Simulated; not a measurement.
Start of a relaxation of a free linear chain of Zn atoms:

```
CELL_PARAMETERS angstrom
     11.00000     0.00000     0.00000
      0.00000    11.00000     0.00000
      0.00000     0.00000     5.20000
ATOMIC_POSITIONS crystal
  Zn 0.50000 0.50000 0.00000
  Zn 0.50000 0.50000 0.50000
```

Method: PBE (plane waves to 420 eV, PAW). Mesh 1×1×58. No spin polarisation, so a magnetic state wasn't tested. One-dimensional cell, images about 11 Å apart. A hypothetical model. Fermi–Dirac width 0.02 eV. The period is free. By symmetry no force acts on the atoms, so the chain stays straight and evenly spaced, and zigzag or paired chains can't form in this run.

Q: What does it relax into, and how much energy is released?

A: The free energy falls by 0.002 eV a period.

```
CELL_PARAMETERS angstrom
     11.00000     0.00000     0.00000
      0.00000    11.00000     0.00000
      0.00000     0.00000     5.12496
ATOMIC_POSITIONS crystal
  Zn 0.50000 0.50000 0.00000
  Zn 0.50000 0.50000 0.50000
```
